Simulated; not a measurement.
The starting structures come from a database of crystals and need not be the phases stable at ambient conditions.

 Where the default PAW files enter, the runs use the earlier of the program's two default sets.

Data:

```yaml
crystal:
  lattice:
    - [4.74978, 0.00000, 0.00000]
    - [0.00000, 5.11724, 0.00000]
    - [0.00000, 0.00000, 8.83457]
  atoms:
    - { symbol: Li, position: [0.00000, 0.50000, 0.00000] }
    - { symbol: Li, position: [0.50000, 0.00000, 0.00000] }
    - { symbol: Li, position: [0.50000, 0.00000, 0.50000] }
    - { symbol: Li, position: [0.00000, 0.50000, 0.50000] }
    - { symbol: Ta, position: [0.44176, 0.44892, 0.25000] }
    - { symbol: Ta, position: [0.55824, 0.55108, 0.75000] }
    - { symbol: Ta, position: [0.94176, 0.05108, 0.75000] }
    - { symbol: Ta, position: [0.05824, 0.94892, 0.25000] }
    - { symbol: O, position: [0.69853, 0.12030, 0.25000] }
    - { symbol: O, position: [0.30147, 0.87970, 0.75000] }
    - { symbol: O, position: [0.19853, 0.37970, 0.75000] }
    - { symbol: O, position: [0.80147, 0.62030, 0.25000] }
    - { symbol: O, position: [0.21101, 0.20684, 0.10592] }
    - { symbol: O, position: [0.78899, 0.79316, 0.89408] }
    - { symbol: O, position: [0.71101, 0.29316, 0.89408] }
    - { symbol: O, position: [0.28899, 0.70684, 0.10592] }
    - { symbol: O, position: [0.28899, 0.70684, 0.39408] }
    - { symbol: O, position: [0.71101, 0.29316, 0.60592] }
    - { symbol: O, position: [0.78899, 0.79316, 0.60592] }
    - { symbol: O, position: [0.21101, 0.20684, 0.39408] }
```

Space group of this cell: Pnma. The cell is taken as given; by PBEsol its mean pressure is -6.9 GPa.

Method: PBEsol (plane waves, PAW).

The current runs along the normal of the first two printed vectors; no spin-orbit coupling. Scaled by the factor s: both lengths across the current (ions clamped). The band gaps are read on the mesh points. The meshes follow the cell: 8×6×4 and 8×6 across at s = 0.98, 6×6×4 and 6×6 across at s = 1.00, 6×6×4 and 6×6 across at s = 1.02.

```json
[
 {"s": "0.98", "mean pressure (GPa)": "3.0", "band gap (eV)": "?"},
 {"s": "1.00", "mean pressure (GPa)": "-6.9", "band gap (eV)": "2.47"},
 {"s": "1.02", "mean pressure (GPa)": "-14.9", "band gap (eV)": "2.36"}
]
```

Question: Take the slope of the band gap against ln s from the two given rows, extrapolate to s = 0.98, and say what the run there gives.

Answer: Slope = (2.36 − 2.47) / ln 1.02 = -5.55 eV. The line gives 2.47 + (-5.55) × ln 0.98 = 2.58 eV. The run gives 2.56 eV, about 0.02 eV under the line. So small a difference is no safe sign of curvature, since the gaps are rounded and the k-mesh at s = 0.98 differs from that of the other two rows.
